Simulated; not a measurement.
**Evanescent states of TePb (Fm-3m, rock salt, 2 atoms a cell, 33.8 Å³ an atom) along the normal of (110)**

Calculation: r2SCAN (plane waves, PAW).

No gap correction and no spin-orbit coupling.

Energies count from the valence-band top; κ is the least over a 8×6 mesh across the current.

```
E (eV)  κ (1/Å)  where
------  -------  -----
0.04      0.026  off Γ
0.10      0.043  off Γ
0.17      0.054  off Γ
0.24      0.061  off Γ
0.32      0.066  off Γ
0.39      0.070  off Γ
0.46      0.073  off Γ
0.53      0.075  off Γ
0.59      0.076  off Γ
0.67      0.076  off Γ
0.73      0.076  off Γ
0.81      0.071  off Γ
0.88      0.061  off Γ
0.94      0.046  off Γ
1.01      0.017  off Γ
```

**Question.** How thick must the barrier be to attenuate the transmission by 10^6 when the electrodes' Fermi level lies at 0.53 eV, and what attenuation does that film give at 0.32 eV?

**Answer.** d = 6 ln 10 / (2 × 0.075) = 92.1 Å. At 0.32 eV it gives 6 × 0.066/0.075 = 5.3 decades.
